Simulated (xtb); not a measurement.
xtb 6.7.1, GFN2-xTB: Zn(acac)(k2OAc) (CC1=CC(C)=[O]->[Zn]2([O]1)[O]C(C)=[O]->2), 22 atoms. The geometry is a generated start, not checked to be a minimum at this level.

```yaml
method: GFN2-xTB
"--acc": 1 (default)
"--etemp (K)": 300 (default)
detailed input (--input): "none: ANC optimiser, Lindh (1995) Hessian, microcycle=20, maxdispl=1.0, hlow=0.01 (default)"
basis_functions: 58
valence_electrons: 64
```

```xyz
22

Zn     0.8800     0.3103    -0.0628
C     -1.3379    -3.0655     0.8106
C     -0.9958    -1.6508     0.4229
C     -2.0316    -0.7641     0.1342
C     -1.8600     0.5692    -0.2360
C     -3.0799     1.4082    -0.5152
O     -0.7424     1.1590    -0.3645
O      0.2434    -1.3702     0.3896
H     -2.4090    -3.2334     0.8207
H     -0.8656    -3.7501     0.1090
H     -0.9245    -3.2751     1.7950
H     -3.0407    -1.1372     0.2043
H     -3.0190     1.7980    -1.5293
H     -3.9970     0.8426    -0.3942
H     -3.0835     2.2622     0.1595
C      4.3736     1.6625    -0.2949
C      2.9738     1.1243    -0.1956
O      2.3450     1.1906     0.8868
O      2.4296     0.5925    -1.1938
H      4.5577     2.0238    -1.3021
H      4.5163     2.4509     0.4375
H      5.0674     0.8521    -0.0818
```

Charge 0 and multiplicity 1 are set for this test and not shown to be the ground state.

The structure is relaxed from this start with --opt LEVEL for the levels crude, sloppy, loose, lax, normal, tight, vtight, extreme, once each. Up to the end of the extreme run atoms move by at most 1.0 Å along an axis.

### Question
Which level is enough to come within 5 meV of the tightest end point?

### Answer
vtight: 87 cycles against 99, ending 0.0086 meV above.

| level | cycles | energy above the extreme run (meV) | gradient norm (eV/Å) |
|---|---|---|---|
| crude | 1 | 21 | 0.10 |
| sloppy | 1 | 21 | 0.10 |
| loose | 1 | 21 | 0.10 |
| lax | 1 | 21 | 0.10 |
| normal | 3 | 20 | 0.045 |
| tight | 6 | 20 | 0.020 |
| vtight | 87 | under 0.01 | 0.0037 |
| extreme | 99 | — | 0.0019 |
